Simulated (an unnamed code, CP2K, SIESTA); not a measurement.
**LaCuSeO (P4/nmm, 8 atoms in the cell) computed with different codes at matched settings**

Band-structure calculation.

```
LaCuSeO
1.0
    4.06951     0.00000     0.00000
    0.00000     4.06951     0.00000
    0.00000     0.00000     8.82454
La Cu Se O
2 2 2 2
Cartesian
  0.00000   2.03476   7.58893
  2.03476   0.00000   1.23561
  2.03476   2.03476   4.41227
  0.00000   0.00000   4.41227
  0.00000   2.03476   2.91907
  2.03476   0.00000   5.90547
  2.03476   2.03476   0.00000
  0.00000   0.00000   0.00000
```

Shared settings, as the unnamed code writes them: kpoints.mp_grid.grid = 5 5 3; scf.occupations.method = fixed. Potentials and cutoffs stand in the table.

```json
[
 {"code": "CP2K", "model": "PBEsol, GPW, DZVP-MOLOPT-SR-GTH basis, GTH-PBE potentials (GTH_POTENTIALS)", "gap along the path (eV)": "1.39", "smallest direct gap (eV)": "1.39", "cutoff": "grid 600 Ry"},
 {"code": "SIESTA", "model": "GGA PBEsol, numerical atomic orbitals TZP, PseudoDojo PBEsol standard norm-conserving potentials (rewritten from UPF to PSML)", "gap along the path (eV)": "1.44", "smallest direct gap (eV)": "1.44", "cutoff": "grid 300 Ry"},
 {"code": "unnamed code", "model": "PBEsol, default PAW files made with PBE", "gap along the path (eV)": "1.43", "smallest direct gap (eV)": "1.43", "cutoff": "default"}
]
```

The spread over the programs that give each value: gap along the path within 0.05 eV; smallest direct gap within 0.05 eV.

CP2K and SIESTA use small atom-centred bases, whose incompleteness enters pressures, forces and empty levels differently from a plane-wave cutoff.

The starting cell comes from a database of computed structures (which also holds hypothetical and non-ambient phases and stackings), without a prior relaxation at this level.

Keys are those of the unnamed code.
